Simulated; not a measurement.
Starting structure for the (111) surface of germanium, 2x1 π-bonded chains, buckling started one way (bottom of the slab: 2 H on 2 bottom sites).

```
CELL_PARAMETERS angstrom
      4.07294     0.00000     0.00000
      0.00000     7.05453     0.00000
      0.00000     0.00000    28.50000
ATOMIC_POSITIONS crystal
  Ge 0.00000 0.00000 0.33881
  Ge 0.50000 0.50000 0.33881
  Ge 0.00000 0.33333 0.36798
  Ge 0.50000 0.83333 0.36798
  Ge 0.00000 0.33333 0.45549
  Ge 0.50000 0.83333 0.45549
  Ge 0.50000 0.16667 0.48466
  Ge 0.00000 0.66667 0.48466
  Ge 0.50000 0.16667 0.57218
  Ge 0.00000 0.66667 0.57218
  Ge 0.00000 0.00000 0.60135
  Ge 0.50000 0.50000 0.60135
  Ge 0.00000 0.16423 0.67822
  Ge 0.50000 0.33593 0.67822
  Ge 0.00000 0.83577 0.70150
  Ge 0.50000 0.66407 0.71628
  H  0.00000 0.00000 0.28372
  H  0.50000 0.50000 0.28372
```

Computed with PBE (plane waves to 420 eV, PAW).

Model: 18-atom slab, 12.3 Å thick at the start with caps and adatoms (thin: gaps and levels are the slab's own), 7x4x1 mesh, Fermi-Dirac 0.025 eV, dipole correction, 4 atoms held, the rest relaxed; held to the start's symmetry, so lower structures may exist; no spin (no spin-polarised run to compare, though such a face may carry moments), no spin-orbit, no U. Held atoms (counted from 1): 1, 2, 3, 4.

### Question
Which atoms move most when this structure relaxes, how far, and what energy is gained?

### Answer
the energy falls by 0.78 eV. In PBE it is, or lies within 0.01 eV a 1x1 cell of, the lowest of the 4 structures of its composition computed so far; subsurface sites and larger cells were not tried. Moves over a fifth of the largest (Å, atoms counted from 1):

```
atom    Δx     Δy     Δz
----  ----  -----  -----
Ge16  0.00   0.08   0.57
Ge14  0.00   0.33   0.16
Ge13  0.00   0.06   0.20
Ge9   0.00  -0.01  -0.15
Ge10  0.00   0.02   0.12
Ge11  0.00   0.13   0.01
Ge15  0.00  -0.01   0.13
```

Path of the relaxation:

| step | E − E_final (eV) | largest force component (eV/Å) |
|---|---|---|
| 1 | 0.783 | 1.891 |
| 2 | 0.216 | 0.813 |
| 3 | 0.034 | 0.330 |
| 4 | 0.003 | 0.110 |
| 5 | 0.001 | 0.028 |
| 7 | 0.000 | 0.009 |
